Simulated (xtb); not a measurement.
xtb 6.7.1, GFN2-xTB: Cd(Br)(hfac)(tmeda), 40 atoms. The geometry is a generated start, not checked to be a minimum at this level.

```yaml
run_flags: --grad
method: GFN2-xTB
"--acc": 1 (default)
"--etemp (K)": 300 (default)
basis_functions: 115
valence_electrons: 134
```

Charge 0 and multiplicity 1 are set for this test and not shown to be the ground state.

One run each on 1 thread. Values of broydamp tried: 0.02, 0.05, 0.1, 0.2, 0.4 (default), 0.6, 0.8, 1.

Q: Predict the course of the SCC iterations along this series.

A: Fewest SCC iterations, within one of each other: 0.4 (default) with 14, 0.6 with 14, 0.8 with 14, 1 with 15. The count rises to 23 at 0.02. All converge to one solution.

| broydamp | SCC iterations | end |
|---|---|---|
| 0.02 | 23 | same solution |
| 0.05 | 21 | same solution |
| 0.1 | 18 | same solution |
| 0.2 | 16 | same solution |
| 0.4 (default) | 14 | same solution |
| 0.6 | 14 | same solution |
| 0.8 | 14 | same solution |
| 1 | 15 | same solution |
